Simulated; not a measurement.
**What tensor shear ε_xy = −3.53 % does to CoSi2**

The reference is a hypothetical AlB2-type form of CoSi2 (space group P6/mmm, No. 191; a = 4.120 Å, c = 2.479 Å; relaxed with 0.1 eV smearing), not the real cubic fluorite-type phase. Axes: x lies along a and z along c of the hexagonal cell.

Perturbation: a pure shear with ε_xy = ε_yx = -0.0353, atoms relaxed at fixed cell.

Calculations: PBEsol (PAW; 420 eV plane waves; no SOC). Settings: 16×16×23 k-points, 0.1 eV Fermi–Dirac smearing.

```csv
quantity,base,changed,shift
volume per atom,12.15 Å³,12.13 Å³,-0.02 Å³
space group,P6/mmm (No. 191),P2/m (No. 10),–
shortest interatomic distance,2.378 Å,2.375 Å,-0.004 Å
energy relative to the base (free energy F),0 meV/atom,-11 meV/atom,-11 meV/atom
pressure,0.0 GPa,0.6 GPa,+0.6 GPa
band gap,zero,zero,–
largest internal atomic displacement,–,0.043 Å,–
"stress (xx, yy, zz, yz, xz, xy; compression positive)",–,"(0.5, 0.3, 0.9, 0.0, 0.0, -3.9) GPa",–
```

Cost of the whole job for the changed cell (relaxation, final SCF and bands): roughly 6 core-minutes.

Relaxations keep the symmetry of their start, so a distortion to a lower symmetry or another phase is not found. Here the shear lowers the energy, so the hexagonal reference is held by its symmetry and is not a minimum. In one run the seeded moments were lost during the SCF. No spin polarisation for CoSi2.
